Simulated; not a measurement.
Input for (PbS)2/(PbSe)6 rock salt (001) superlattice on PbSe:

Input:
```yaml
crystal:
  lattice:
    - [4.397338961, 0.0, 0.0]
    - [0.0, 4.397338961, 0.0]
    - [0.0, 0.0, 24.501022059]
  atoms:
    - { symbol: Pb, position: [0.0, 0.0, 0.0] }
    - { symbol: S, position: [0.5, 0.5, 0.0] }
    - { symbol: Pb, position: [0.5, 0.5, 0.1195319] }
    - { symbol: S, position: [0.0, 0.0, 0.1195319] }
    - { symbol: Pb, position: [0.0, 0.0, 0.2427092] }
    - { symbol: Se, position: [0.5, 0.5, 0.2427092] }
    - { symbol: Pb, position: [0.5, 0.5, 0.3695319] }
    - { symbol: Se, position: [0.0, 0.0, 0.3695319] }
    - { symbol: Pb, position: [0.0, 0.0, 0.4963546] }
    - { symbol: Se, position: [0.5, 0.5, 0.4963546] }
    - { symbol: Pb, position: [0.5, 0.5, 0.6231773] }
    - { symbol: Se, position: [0.0, 0.0, 0.6231773] }
    - { symbol: Pb, position: [0.0, 0.0, 0.75] }
    - { symbol: Se, position: [0.5, 0.5, 0.75] }
    - { symbol: Pb, position: [0.5, 0.5, 0.8768227] }
    - { symbol: Se, position: [0.0, 0.0, 0.8768227] }
basis:
  ecutwfc: 420
  ecutrho_ratio: 4
  xc_grid: 2
kpoints:
  mp_grid: { grid: [7, 7, 2] }
hamiltonian:
  xc: pbe
  dispersion: none
  pseudopotentials: { kind: paw }
scf:
  n_extra_bands: 17
  occupations: { method: fermi_dirac, width: 0.01 }
output:
  forces: true
  stress: true
  eigenstates:
    kpoints:
      - [0, 0, 0]
      - [0, 0, 0.5]
      - [0.5, 0.5, 0]
      - [0.5, 0, 0]
      - [0, 0.5, 0]
    e_range: [-4.0, 6.0]
    localisation: true
relax:
  f_tol: 0.02
  max_steps: 60
  cell: { fix: [a, b, angles], stress_tol: 0.08 }
```

These are PBE (plane waves to 420 eV, PAW) values and carry that method's errors. Spin–orbit coupling is left out. Its k-point mesh 7×7×2, Fermi–Dirac width 0.01 eV.

Question: What does the end of the output print (band table and long remarks left out, numbers rounded to eight decimals)?

Answer: 
```
SCF converged after 7 iterations
Free energy (F): -129878.769370 eV
Harris-Foulkes:  -129878.769370 eV  (|F-HF|=5.24e-10)
Internal energy: -129878.769370 eV  (E = F + TS)
E sigma→0 (E₀):  -129878.769370 eV
Fermi energy:    8.189528 eV
--- Per-component energies (eV) ---
  E_band       = -2829.906234
  E_kinetic    = 3211.385284
  E_local      = -27869.826299  (includes V_loc(G=0)·N_el)
  E_nonlocal   = -718.883567
  E_hartree    = 12855.833976
  E_xc         = -2586.250329
  E_vxc        = -1822.346641  (∫ρ·V_xc dr)
  E_paw        = -95894.271895  (= ΣΔE_a)
  E_vpaw       = -1341.899660  (= ΣTr[D̂ρ^β])
  E_aug_tail   = -0.003145  (compensation charges beyond the density's cutoff)
  E_ewald      = -18876.753395
  E_smearing   = 0.000000  (= −TS)
  E_closure    = 0.000000  (closes the sum)
  Σ components = -129878.769370   (vs F -129878.769370, Δ=0.00e0)
--- Forces (eV/Å), atoms counted from 1 ---
  atom   1  Pb     0.00000000     0.00000000    -0.00483418
  atom   2  S      0.00000000     0.00000000     0.00646505
  atom   3  Pb     0.00000000     0.00000000     0.00483418
  atom   4  S      0.00000000     0.00000000    -0.00646505
  atom   5  Pb     0.00000000     0.00000000     0.00567089
  atom   6  Se     0.00000000     0.00000000    -0.01218588
  atom   7  Pb     0.00000000     0.00000000    -0.00343127
  atom   8  Se     0.00000000     0.00000000     0.00500795
  atom   9  Pb     0.00000000     0.00000000    -0.00264342
  atom  10  Se     0.00000000     0.00000000    -0.00350746
  atom  11  Pb     0.00000000     0.00000000     0.00264342
  atom  12  Se     0.00000000     0.00000000     0.00350746
  atom  13  Pb     0.00000000     0.00000000     0.00343127
  atom  14  Se     0.00000000     0.00000000    -0.00500795
  atom  15  Pb     0.00000000     0.00000000    -0.00567089
  atom  16  Se     0.00000000     0.00000000     0.01218588
  max |Σ_I F_I| component: 1.26e-28 eV/Å
--- Stress (GPa, compression-positive) ---
       -0.944122       0.000000       0.000000
        0.000000      -0.944122       0.000000
        0.000000       0.000000      -0.019130
  P = ⅓ Tr σ = -0.6358 GPa (-6.358 kbar)
--- Relaxed structure (3 steps of the walk, 3 accepted, 1 SCFs on fresh bases) ---
  F+E_penalty+E_count = -129878.76937000 eV   max|allowed force component| = 1.219e-2 eV/Å   (the final SCF, on the basis selected at the relaxed cell)
  cell:  # Å, volume = 475.9238 Å³
    - [4.39733896, 0.0, 0.0]
    - [0.0, 4.39733896, 0.0]
    - [0.0, 0.0, 24.61260068]
  atoms:
    - { symbol: Pb, position: [0.0, 0.0, 0.00056510] }
    - { symbol: S, position: [0.5, 0.5, -0.00113461] }
    - { symbol: Pb, position: [0.5, 0.5, 0.11896680] }
    - { symbol: S, position: [0.0, 0.0, 0.12066651] }
    - { symbol: Pb, position: [0.0, 0.0, 0.24291751] }
    - { symbol: Se, position: [0.5, 0.5, 0.24459587] }
    - { symbol: Pb, position: [0.5, 0.5, 0.37076286] }
    - { symbol: Se, position: [0.0, 0.0, 0.36993374] }
    - { symbol: Pb, position: [0.0, 0.0, 0.49636070] }
    - { symbol: Se, position: [0.5, 0.5, 0.49683131] }
    - { symbol: Pb, position: [0.5, 0.5, 0.62317120] }
    - { symbol: Se, position: [0.0, 0.0, 0.62270059] }
    - { symbol: Pb, position: [0.0, 0.0, 0.74876904] }
    - { symbol: Se, position: [0.5, 0.5, 0.74959816] }
    - { symbol: Pb, position: [0.5, 0.5, 0.87661439] }
    - { symbol: Se, position: [0.0, 0.0, 0.87493603] }
```

Cost: roughly 5 core-minutes.
